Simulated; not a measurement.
Consider TiO2 in the anatase structure (space group I4_1/amd, No. 141; a = 3.7697 Å, c = 9.5521 Å).

Method: PBEsol (plane waves to 420 eV, PAW, no spin-orbit coupling).

Before the change:

| Quantity | Value |
|---|---|
| Gap between the host's bands | 2.11 eV |
| Gap character | indirect, Γ–X (87 % along) → Γ |

It is then changed as follows: 0.475 holes added to each primitive cell (6 atoms), a density of 7.0×10^21 cm⁻³, with a uniform compensating background at fixed cell and a 300 K Fermi–Dirac width.

Task: How does this affect the Fermi level from band edge, largest internal atomic displacement, gap between the host's bands and gap character?

Result: The Fermi level relative to the doped band's edge (positive inside the band; to 0.05 eV) is +0.25 eV; the largest internal atomic displacement comes out as 0.020 Å; the gap between the host's bands rises by 0.10 eV to 2.21 eV; the gap character remains indirect, Γ–X (87 % along) → Γ.

Carriers are added with a uniform compensating background; total energy and stress of such cells depend on the potential's zero and are not compared; many-body gap narrowing is missing at this level. Whether these cells are dynamically stable was not tested. The base started in C2/c and relaxed to I4_1/amd at this level. All final runs are without spin polarisation.

The program is a code for electronic structure.
